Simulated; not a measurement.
The slab is beta-cristobalite SiO2(100) with geminal silanols, 2x2 cell, lowest Si atoms H-capped and held; cell 10.3 x 10.3 Å; in-plane lattice constant set by hand; about 5 Å thick over the host's atoms, 20 atoms held. The numbers are results of PBE-D3(BJ) (plane waves to 420 eV, PAW), not measurements. Sampling: 1x1x1 k points. The slab states were run without spin polarisation. Slab thickness, cell and mesh are as stated and are not converged limits. All energies are electronic energies at 0 K, without vibrations. Each state was relaxed from one prepared geometry.

One GaCl3 a cell is brought to beta-cristobalite SiO2(100) with geminal silanols. Relaxed result near the molecule:

```
atom    x (Å)  y (Å)  z (Å)
------  -----  -----  -----
H(37)   1.527  9.564  7.194
H(47)   6.474  9.652  7.308
O(50)   3.938  5.999  6.593
H(51)   3.009  5.590  6.431
Ga(a0)  3.922  6.740  8.470
Cl(a1)  2.037  7.814  8.576
Cl(a2)  3.960  4.861  9.537
Cl(a3)  5.723  7.933  8.650
```

Problem. What is the adsorption energy against the free GaCl3 and the slab before, and how much of it is dispersion?

Solution. -1.36 eV (negative: bound); the D3 term gives -0.47 eV of it. Bonds to the surface: O(50)-Ga(a0) 2.02 Å.

Here GaCl3 is the monomer. The cristobalite slab is an idealised model of a hydroxylated silica surface, not a relaxed bulk phase.
